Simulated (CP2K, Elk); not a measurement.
An Elk input for a self-consistent single point of a sheet of Te2Pt (3 atoms in the cell) (DFT, PBE, all-electron FP-LAPW, Elk's shipped species files, APW+lo basis with extra local orbitals):

```
tasks
  0

xctype
  20

rgkmax
  7.5

gmaxvr
  16.0

nxlo
  2

lorbcnd
  .true.

rmtscf
  0.93

lmaxi
  3

stype
  3

swidth
  0.00367493

avec
    7.4328489464   -0.0000001204    0.0000000000
   -3.7164243689    6.4370360702    0.0000000000
    0.0000000000    0.0000000000   32.6228579846

sppath
  'species/'

atoms
  2   : nspecies
  'Pt.in'   : spfname
  1   : natoms; atposl, bfcmt below
  0.0000000000  0.0000000000  0.5000000000    0.0 0.0 0.0
  'Te.in'   : spfname
  2   : natoms; atposl, bfcmt below
  0.3333333333  0.6666666667  0.5945150000    0.0 0.0 0.0
  0.6666666667  0.3333333333  0.4054850000    0.0 0.0 0.0

ngridk
  8 8 1
```

Task: Translate this input to CP2K.

Result: This is the input that was run; spellings and numerical settings could be chosen otherwise.

```
&GLOBAL
  PROJECT te2pt
  RUN_TYPE ENERGY_FORCE
  PRINT_LEVEL LOW
&END GLOBAL
&FORCE_EVAL
  METHOD Quickstep
  STRESS_TENSOR ANALYTICAL
  &DFT
    BASIS_SET_FILE_NAME BASIS_MOLOPT
    POTENTIAL_FILE_NAME GTH_POTENTIALS
    &QS
      METHOD GPW
      EPS_DEFAULT 1E-10
    &END QS
    &MGRID
      CUTOFF 500
      REL_CUTOFF 40
      NGRIDS 5
    &END MGRID
    &SCF
      SCF_GUESS ATOMIC
      EPS_SCF 1E-7
      MAX_SCF 100
      ADDED_MOS 6
      &DIAGONALIZATION
        ALGORITHM STANDARD
      &END DIAGONALIZATION
      &MIXING
        METHOD BROYDEN_MIXING
        ALPHA 0.2
        NBUFFER 10
      &END MIXING
      &SMEAR ON
        METHOD FERMI_DIRAC
        ELECTRONIC_TEMPERATURE [K] 1160.45
      &END SMEAR
    &END SCF
    &KPOINTS
      SCHEME MONKHORST-PACK 8 8 1
      GAMMA_CENTERED T
    &END KPOINTS
    &XC
      &XC_FUNCTIONAL PBE
      &END XC_FUNCTIONAL
    &END XC
    &PRINT
      &MO
        EIGENVALUES T
        OCCUPATION_NUMBERS T
        NDIGITS 8
        FILENAME mo
        &EACH
          QS_SCF 0
        &END EACH
        ADD_LAST NUMERIC
      &END MO
      &MULLIKEN OFF
      &END MULLIKEN
    &END PRINT
  &END DFT
  &SUBSYS
    &CELL
      ABC 3.93329400 3.93329441 17.26327300
      ALPHA_BETA_GAMMA 90.00000000 90.00000000 119.99999654
      PERIODIC XYZ
    &END CELL
    &COORD
      SCALED
      Pt       0.00000000     0.00000000     0.50000000
      Te       0.33333300     0.66666700     0.59451500
      Te       0.66666700     0.33333300     0.40548500
    &END COORD
    &KIND Pt
      BASIS_SET DZVP-MOLOPT-SR-GTH
      POTENTIAL GTH-PBE-q18
    &END KIND
    &KIND Te
      BASIS_SET DZVP-MOLOPT-SR-GTH
      POTENTIAL GTH-PBE-q6
    &END KIND
  &END SUBSYS
  &PRINT
    &FORCES ON
    &END FORCES
    &STRESS_TENSOR ON
    &END STRESS_TENSOR
  &END PRINT
&END FORCE_EVAL
```

Basis, cutoffs, solver keys and any potentials are the target program's own. This input uses DFT PBE, GPW, DZVP-MOLOPT-SR-GTH basis, GTH-PBE potentials (GTH_POTENTIALS).

The starting cell was generated: these elements placed on a structure prototype, without a prior relaxation; it need not be a known phase or ordering of this composition. For this run, on top of that: lattice scaled in the plane by 0.98.
